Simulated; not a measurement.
Density of states of SrAg2Ge2 (I4/mmm, 5 atoms in the cell).

```
CELL_PARAMETERS angstrom
     -2.23120     2.23120     5.39766
      2.23120    -2.23120     5.39766
      2.23120     2.23120    -5.39766
ATOMIC_POSITIONS crystal
  Sr 0.00000 0.00000 0.00000
  Ag 0.75000 0.25000 0.50000
  Ag 0.25000 0.75000 0.50000
  Ge 0.61306 0.61306 0.00000
  Ge 0.38694 0.38694 0.00000
```

Method of the run: PBEsol, harder PAW files (source: dft) made with PBE (plane waves).

SCF settings: basis.ecutwfc = 820 eV; kpoints.mp_grid.grid = 10 10 10; hamiltonian.xc = pbesol; hamiltonian.pseudopotentials = {kind: paw, source: dft}; scf.occupations.method = methfessel_paxton; scf.occupations.width = 0.136 eV. Keys of the DOS step: output.dos.nscf_kmesh.grid = 20 20 20.

The starting cell comes from a database of computed structures (which also holds hypothetical and non-ambient phases and stackings), without a prior relaxation at this level.

Total DOS (both spins), as means of the tabulated values in each energy bin; the zero is the program's Fermi level or highest filled level, and the curve is cut to this window:

(E (eV), states/eV/cell): (-7.80, 3.18); (-7.40, 0.00); (-7.00, 0.00); (-6.60, 0.00); (-6.20, 0.00); (-5.80, 1.73); (-5.40, 9.71); (-5.00, 13.4); (-4.60, 16.4); (-4.20, 7.64); (-3.80, 2.09); (-3.40, 1.57); (-3.00, 1.32); (-2.60, 1.43); (-2.20, 2.66); (-1.80, 2.26); (-1.40, 2.44); (-1.00, 3.03); (-0.60, 2.62); (-0.20, 1.72); (0.20, 1.45); (0.60, 1.23); (1.00, 1.02)

Around zero the curve holds about 1.5 states/eV/cell.

Keys are those of the program.
